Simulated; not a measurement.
Functionals compared on a constructed model of the (111) surface of fcc Au, a pseudomorphic layer of Rh in the host's stacking (bottom of the slab: a bare face, its two planes held), in the program (plane waves, PAW). The structure was relaxed with PBE; the other rows are single points on it. Cutoff 420 eV (500 eV for r2SCAN).

Set-up: 7 atoms, 14.4 Å thick at the start; mesh 15x15x1; 0.1 eV smearing; dipole correction on; 2 atoms held, the rest relaxed; start symmetry kept, larger cells not searched; no spin, no spin-orbit, no U. It is one candidate, not shown to be the stable structure of the face. These notes are the PBE run's.

| functional | work function of the top face (eV) | rough cost of the single point |
|---|---|---|
| PBE | 5.29 | – |
| RPBE | 5.11 | about 50 core-seconds (a rough figure) |
| r2SCAN | 5.29 | around 80 core-seconds (rough) |

The program is a code for electronic structure.
